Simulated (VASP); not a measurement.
**PbTe: energy against strain**

PbTe (rock salt, Fm-3m, 32.510 Å³/atom and stress up to 0.03 GPa in the relaxed cell, cube axes along x, y and z) under an equal strain ε along x and y, with z held. LDA in VASP (plane waves, PAW), 480 eV, 8×8×8 Γ-centred mesh, Gaussian smearing 0.05 eV; ions are relaxed, or left where forces stay under 0.02 eV/Å, within the symmetry of each cell.

Here s stands for strain and y for E less E0.

| strain (%) | E less E0 (meV/atom) |
|---|---|
| -2.00 | ? |
| -1.00 | 3.26 |
| -0.50 | 0.86 |
| 0.00 | 0.00 |
| 0.50 | 0.58 |
| 1.00 | 2.53 |

Task: Using a parabola, estimate the missing y at s = -2.00 from the other rows, showing the fit.

Result: Least squares gives y = -0.003 - 0.3480·s + 2.8971·s². Residuals (row less fit): 0.018, -0.035, 0.003, 0.033, -0.016; standard error 0.038 (degrees of freedom: 2). Twice the quadratic coefficient over the volume, 2 × 2.8971 meV × 10⁴ × 0.1602 / 32.510 Å³, is the elastic constants 2(C11 + C12) = 286 ± 4 GPa (± standard error of the fit, which holds the terms cut off). At the withheld row, y = -0.003 - 0.3480 × (-2.0) + 2.8971 × (-2.0)² = 12.281 meV/atom. The calculation gives 13.00 meV/atom, 0.719 meV/atom above the prediction (5.5 % of the range of y in the table). The row lies outside the fitted rows, so this is an extrapolation. From the scatter of the fitted rows alone, a prediction at this place has a standard error of 0.156 meV/atom, so the miss is 4.6 times that.

A polynomial of degree 3 through the 6 other runs of the series gives 12.99 there, so most of the miss is curvature that the fit leaves out. Spin-orbit coupling is left out, which can shift these values for the heavy elements here. Rows are the converged runs of the series near zero and its far end; series whose fitted rows scatter by over a few per cent of the range, as at a crossing or softening among them, aren't shown in this form, nor equations of state whose B0' disagrees with the runs' pressures. Most that stay on the fit to the last digits aren't either.
